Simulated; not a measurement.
Start of a relaxation of SnSe2 on SnSe2 (SnSe2 octahedral (1T); facing atoms over hollows or bridges):

```yaml
crystal:
  lattice:
    - [3.82388, 0.00000, 0.00000]
    - [-1.91194, 3.31158, 0.00000]
    - [0.00000, 0.00000, 27.46000]
  atoms:
    - { symbol: Se, position: [0.66667, 0.33333, 0.32775] }
    - { symbol: Sn, position: [0.00000, 0.00000, 0.38565] }
    - { symbol: Se, position: [0.33333, 0.66667, 0.44355] }
    - { symbol: Se, position: [0.66667, 0.33333, 0.55645] }
    - { symbol: Sn, position: [0.33333, 0.66667, 0.61435] }
    - { symbol: Se, position: [0.00000, 0.00000, 0.67225] }
```

Method: PBE (plane waves to 420 eV, PAW). Spin–orbit coupling is left out. Its k-point mesh 9×9×1, Fermi–Dirac width 0.01 eV. A dipole correction is on.

Without a dispersion term the force test is met over a range of spacings. Held fixed: the whole cell; free forces relaxed under 0.012 eV/Å.

Q: What does it relax into, and how much energy is released?

A: The energy falls by 0.032 eV, and the end has space group P3m1, which the start had and the run cannot lower; the largest move of an atom within the cell is 0.445 Å (Se1).

```yaml
crystal:
  lattice:
    - [3.82388, 0.00000, 0.00000]
    - [-1.91194, 3.31158, 0.00000]
    - [0.00000, 0.00000, 27.46000]
  atoms:
    - { symbol: Se, position: [0.66667, 0.33333, 0.31154] }
    - { symbol: Sn, position: [0.00000, 0.00000, 0.37015] }
    - { symbol: Se, position: [0.33333, 0.66667, 0.42878] }
    - { symbol: Se, position: [0.66667, 0.33333, 0.57123] }
    - { symbol: Sn, position: [0.33333, 0.66667, 0.62985] }
    - { symbol: Se, position: [0.00000, 0.00000, 0.68845] }
```
